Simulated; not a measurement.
Functionals compared on Cl on the 1x1 (01-12) surface of corundum (cut with top plane 2 O), one in a 1x1 cell, started at the site 'over O at depth 0.9 Å', in the program (plane waves, PAW). The structure was relaxed with PBE; the other rows are single points on it, each with its references at the same level. Cutoff 420 eV (500 eV for r2SCAN). The points keep PBE's geometry, so the relaxation of a polaron and the settling of charge on one site are left out.

Host crystal: corundum, with a band gap (PBE, scalar-relativistic without spin-orbit coupling).

Set-up: 31 atoms, 9.1 Å thick at the start under the adsorbate (thin: gaps and levels are the slab's own); mesh 4x4x1; 0.01 eV smearing; dipole correction on; 14 atoms held, the rest relaxed; no symmetry held; spin-polarised, ending with about 1.0 μB a cell; orders that need a larger cell were not tried, no spin-orbit, no U, no dispersion correction. At the end it is bonded to Al. In PBE it is, or lies within 0.03 eV of, the lowest of the starts that converged. These notes are the PBE run's. RPBE: The program's check for a lower electronic state was not made. r2SCAN: The program's check for a lower electronic state was not made. Adsorption energies are against ½ Cl2(g). A negative adsorption energy means that the adsorbate is more stable on the surface than in its reference.

| functional | adsorption energy (eV) | gap of the slab on its k-mesh (eV) | highest filled level below the top vacuum level (eV) | magnetic moment of the cell (μB) | rough cost of the single point |
|---|---|---|---|---|---|
| PBE | 0.06 | 0.19 | 7.48 | 1.00 | – |
| RPBE | 0.16 | 0.20 | 7.40 | 1.00 | about 3 core-minutes (a rough figure) |
| r2SCAN | [?] | [?] | [?] | 1.00 | around 5 core-minutes (rough) |

Q: Fill in the missing entries.

A: 
- r2SCAN, adsorption energy (eV): -0.07
- r2SCAN, gap of the slab on its k-mesh (eV): 0.38
- r2SCAN, highest filled level below the top vacuum level (eV): 7.72

The program is an electronic-structure code.
